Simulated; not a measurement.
Start of a relaxation of a zigzag WS2 nanoribbon, N = 5, bare edges:

```xyz
15
Lattice="23.0000 0.0000 0.0000 0.0000 14.5000 0.0000 0.0000 0.0000 3.1800" Properties=species:S:1:pos:R:3 pbc="T T T"
S      5.5330     5.6933     0.0000
S      5.5330     8.8066     0.0000
W      6.4510     7.2500     1.5900
S      8.2870     5.6933     1.5900
S      8.2870     8.8066     1.5900
W      9.2050     7.2500     0.0000
S     11.0410     5.6933     0.0000
S     11.0410     8.8066     0.0000
W     11.9590     7.2500     1.5900
S     13.7950     5.6933     1.5900
S     13.7950     8.8066     1.5900
W     14.7130     7.2500     0.0000
S     16.5490     5.6933     0.0000
S     16.5490     8.8066     0.0000
W     17.4670     7.2500     1.5900
```
Starting moments (μB, in the order of the record's atoms S S W S S W S S W S S W S S W): -0.4 -0.4 -0.4 0.0 0.0 0.0 0.0 0.0 0.0 0.0 0.0 0.0 0.4 0.4 0.4.

The numbers are results of PBE (plane waves to 420 eV, PAW), not measurements. Mesh 1×1×20. Collinear spin, started with opposed moments. It repeats along c; a and b span vacuum. An idealised model, cut from the flat sheet. Values not marked SOC lack spin–orbit coupling. Fermi–Dirac width 0.05 eV. The two edges differ, and the field of the images 11 Å away isn't corrected. Atoms and the period are free.

What does it relax into, and how much energy is released?

The free energy falls by 0.257 eV a period.

```xyz
15
Lattice="23.0000 0.0000 0.0000 0.0000 14.5000 0.0000 0.0000 0.0000 3.1464" Properties=species:S:1:pos:R:3 pbc="T T T"
S      5.4325     5.7613     0.0000
S      5.4325     8.7387     0.0000
W      6.4459     7.2500     1.5732
S      8.2812     5.6704     1.5732
S      8.2812     8.8296     1.5732
W      9.2116     7.2500     0.0000
S     11.0509     5.6726     0.0000
S     11.0509     8.8274     0.0000
W     11.9799     7.2500     1.5732
S     13.8251     5.6800     1.5732
S     13.8251     8.8200     1.5732
W     14.7677     7.2500     0.0000
S     16.6334     5.6242     0.0000
S     16.6334     8.8758     0.0000
W     17.3537     7.2500     1.5732
```
